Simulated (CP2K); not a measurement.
How far to go with the setting basis: SiO₂ (Cmm2, 6 atoms in the cell)

```
SiO2
1.0
    4.19254     0.00000     0.00000
    0.00000     4.19254     0.00000
    0.00000     0.00000     2.67801
Si O
2 4
Direct
  0.00000   0.00000   0.01867
  0.50000   0.50000   0.50000
  0.30600   0.30600   0.00000
  0.80600   0.19400   0.50000
  0.19400   0.80600   0.50000
  0.69400   0.69400   0.00000
```

Method of the run: PBE, GPW, TZV2P-MOLOPT-PBE-GTH basis, GTH-PBE potentials (POTENTIAL_UZH) (CP2K 2026.2).

Base settings: CUTOFF = 450 Ry; REL_CUTOFF = 50 Ry; SMEAR/METHOD = FERMI_DIRAC; ELECTRONIC_TEMPERATURE = 232.09 K; KPOINTS/SCHEME = MACDONALD 2 2 3 0.25 0.25 0; XC_FUNCTIONAL = PBE; Si/BASIS_SET = DZVP-MOLOPT-SR-GTH-q4; Si/POTENTIAL = GTH-PBE-q4; O/BASIS_SET = DZVP-MOLOPT-SR-GTH-q6; O/POTENTIAL = GTH-PBE-q6.

Moved along: CUTOFF, Si/BASIS_SET, O/BASIS_SET, METHOD, ADDED_MOS.

The second cell is the first with its lattice scaled by 0.98.

The mesh stays at the base's, so the ladder's end is converged at best in this setting alone.

The sets are ordered by size and need not be nested.

Only quantities that move along the ladder and can be compared are tabulated; the gap is left out on so coarse a mesh.

Core times come from one kind of shared machine, to one figure; runs under 30 s give none.

The starting cell has typed, rounded lattice constants, without a prior relaxation at this level. Its lattice was rescaled by up to half a per cent. One atom was moved a little off its site on purpose. Values carry the incompleteness of an atom-centred basis. In the base run, with a pressure of about 8 GPa the cell is away from its equilibrium volume at this level. In the base run, forces exceed 1 eV/Å. The mesh is very coarse (it stands for a supercell whose shortest vector is 8 Å): a converged loop gives no converged values here.

| basis (functions) | energy of the compressed cell less the first (meV/atom) | pressure (GPa) | largest difference of a force vector from the last step's (eV/Å) | core time / last (rough) |
|---|---|---|---|---|
| SZV-MOLOPT-SR-GTH-q4; SZV-MOLOPT-SR-GTH-q6 (24) | 197.06 | 55.08 | 0.981 | – |
| SZV-MOLOPT-GTH-q4; SZV-MOLOPT-GTH-q6 (24) | 203.99 | 57.42 | 1.171 | – |
| DZVP-MOLOPT-GTH-q4; DZVP-MOLOPT-GTH-q6 (78) | 51.85 | 7.51 | 0.053 | 0.7 |
| DZVP-MOLOPT-PBE-GTH-q4; DZVP-MOLOPT-PBE-GTH-q6 (78) | 54.65 | 8.28 | 0.083 | – |
| DZVP-MOLOPT-SR-GTH-q4; DZVP-MOLOPT-SR-GTH-q6 (78) | 53.19 | 7.82 | 0.095 | – |
| pob-DZVP-rev2 (92) | 73.91 | 14.24 | 0.345 | – |
| TZVP-MOLOPT-PBE-GTH-q4; TZVP-MOLOPT-PBE-GTH-q6 (102) | 51.48 | 7.26 | 0.064 | 0.5 |
| TZVP-MOLOPT-GTH-q4; TZVP-MOLOPT-GTH-q6 (102) | 48.89 | 6.58 | 0.053 | 0.9 |
| pob-TZVP-rev2 (116) | 76.75 | 15.14 | 0.310 | 0.4 |
| TZV2P-MOLOPT-GTH-q4; TZV2P-MOLOPT-GTH-q6 (132) | 47.75 | 6.25 | 0.040 | 1 |
| TZV2P-MOLOPT-PBE-GTH-q4; TZV2P-MOLOPT-PBE-GTH-q6 (174) | 47.23 | 5.85 | 0.000 | 1 |

Coarsest basis (functions) that holds the pressure within 1 GPa of the last step, with all finer ones: TZV2P-MOLOPT-GTH-q4; TZV2P-MOLOPT-GTH-q6 (132); the step before is off by 9.3 GPa.

Coarsest basis (functions) that holds the energy of the compressed cell less the first within 2 meV/atom of the last step, with all finer ones: TZV2P-MOLOPT-GTH-q4; TZV2P-MOLOPT-GTH-q6 (132); the step before is off by 30 meV/atom.

Coarsest basis (functions) that holds the forces within 0.02 eV/Å: not settled: the last two steps still differ by 0.040 eV/Å, over half the tolerance, so the ladder does not show it.
